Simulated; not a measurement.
Take Ba in the bcc (W type) structure (space group Im-3m, No. 229; a = 4.882 Å; relaxed with 0.1 eV smearing) as the base. Axes: x, y, z lie along the cube axes.

Level of theory: PBEsol/PAW, without spin-orbit coupling.

Before the change:

The pressure is 0.0 GPa and the shortest interatomic distance is 7.989 bohr.

It is then changed as follows: uniaxial strain ε_zz = −2.00 %, all other strain components held at zero, atoms relaxed at fixed cell.

What happens to the pressure?

The pressure (mean of the normal stresses, compression positive) goes from zero to 0.2 GPa.

Estimate the effect on the energy relative to the base.

The energy goes up by 1.0 meV/atom.

How does this affect the shortest interatomic distance?

The shortest interatomic distance falls by 0.0529 bohr, from 7.989 bohr to 7.937 bohr.

Stability against distortions was not tested.
